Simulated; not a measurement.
Starting geometry of a relaxation of a model of amorphous Si14Pb10O38, as a machine-learned potential (CHGNet) left it. It is a model cell: composition and starting density were chosen by hand, and all elements were melted together.

```xyz
62
Lattice="10.0944 0.0000 0.0000 0.0000 10.0944 0.0000 0.0000 0.0000 10.0944" Properties=species:S:1:pos:R:3 pbc="T T T"
Si     6.0593     6.4850     0.1342
Si     0.5708     5.6003     3.4546
Si     7.8693     8.7479     9.7157
Si     9.9694     1.1726     3.6054
Si     8.2184     9.3812     1.9458
Si     0.7792     5.3724     6.2988
Si     8.1557     4.6458     6.7754
Si     2.6755    10.0343     3.6984
Si     8.5706     4.8211     9.8984
Si    10.0582     9.5775     7.6466
Si     1.0920     7.9555     5.3030
Si     1.4733     4.9763     9.1436
Si     8.6286     3.5959     2.4271
Si     8.5878     1.6996     6.3532
Pb     5.9998     9.4008     5.0933
Pb     6.6942     6.1433     3.6734
Pb     1.4430     7.9754     0.2682
Pb     4.4007     5.6350     7.2745
Pb     4.7807     9.9597     1.4024
Pb     5.9808     2.6385     8.8999
Pb     3.6675     6.7532     3.1572
Pb     2.7073     1.9012     8.4794
Pb     2.9972     3.3712     1.9213
Pb     5.5657     3.0711     4.7668
O      0.3996     7.1804     4.0074
O      7.9897     4.4385     8.4124
O      6.5421     7.8680     9.3719
O      8.7682     8.1476     0.9240
O      0.0511     8.8571     6.1576
O      0.9800     4.7195     4.8090
O      5.2270     7.3566     4.9666
O      1.2695     9.4070     8.5729
O      4.1474     1.7390     0.3007
O     10.0643     5.4607     9.6970
O      7.2166     3.3211     3.1065
O      7.5234     5.8084     0.5518
O      9.8595     2.6008     2.8557
O      5.3111     5.3931     9.3014
O      4.1748     0.5520     3.9112
O      9.2973     5.8100     6.5152
O      6.7260     4.9262     6.0777
O      2.4215     6.2811     9.1725
O      1.2991     4.4627     7.5403
O      2.0149     3.6434     9.9008
O      8.9051     3.3004     6.2230
O      7.5530     0.0411     0.5360
O      4.3406     3.2091     7.4829
O      8.7212     8.9246     8.3675
O      8.6255     3.4972     0.7630
O      1.4620     1.0276     3.9687
O      7.0985     9.0087     3.0252
O      1.7093     5.4554     2.3238
O      2.6381     9.4207     2.1740
O      9.2196     5.1002     2.8726
O      7.0534     1.4766     6.7908
O      4.6146     4.7000     3.4385
O      9.5457     0.0041     2.5417
O      8.9479     1.0634     4.8665
O      2.3780     8.8293     4.8110
O      1.6673     6.7670     6.2834
O      9.7157     1.0700     7.3874
O      5.3196     7.0239     1.4712
```

Method: PBE, scalar-relativistic without spin-orbit coupling (plane waves to 420 eV, PAW). Sampling: the zone centre alone; Fermi-Dirac width 0.02 eV; no spin polarisation. The cell may change its volume and shape.

Neighbours within Si-Si 2.60 Å, Si-Pb 2.83 Å, Si-O 1.92 Å, Pb-Pb 3.21 Å, Pb-O 2.96 Å, O-O 1.58 Å count as bonded. Two cations that share two anions don't count as bonded, nor two that share one unless they lie closer than Si-Si 2.38 Å, Si-Pb 2.75 Å, Pb-Pb 3.12 Å.

**Question.** What does the relaxation do?

**Answer.** The energy falls by 33 meV/atom in 47 steps, and the largest force component goes from 0.44 to 0.024 eV/Å. The run converged. The volume changes by +11.9 %, to 1150.7 Å³ (the energy change holds a step of up to some meV/atom where a fresh plane-wave basis is taken at the new cell). Stress components of up to 0.0 GPa stay. Mean coordination at one set of cut-offs (metal atoms count anions alone where O, N, F or Cl are present): Si 4.00 to 4.00, Pb 4.20 to 4.00, O 2.58 to 2.53.

**Question.** Which 6 atoms move most, and how (Å, apart from the cell's own change and a common shift)?

**Answer.** 
| atom | dx | dy | dz |
|---|---|---|---|
| O56 | 0.73 | 0.68 | 1.49 |
| O51 | -0.97 | 1.23 | -0.28 |
| Pb15 | -1.25 | 0.48 | -0.38 |
| O50 | -0.87 | -0.72 | -0.73 |
| O57 | -1.01 | 0.73 | -0.33 |
| O39 | -1.00 | -0.23 | -0.73 |
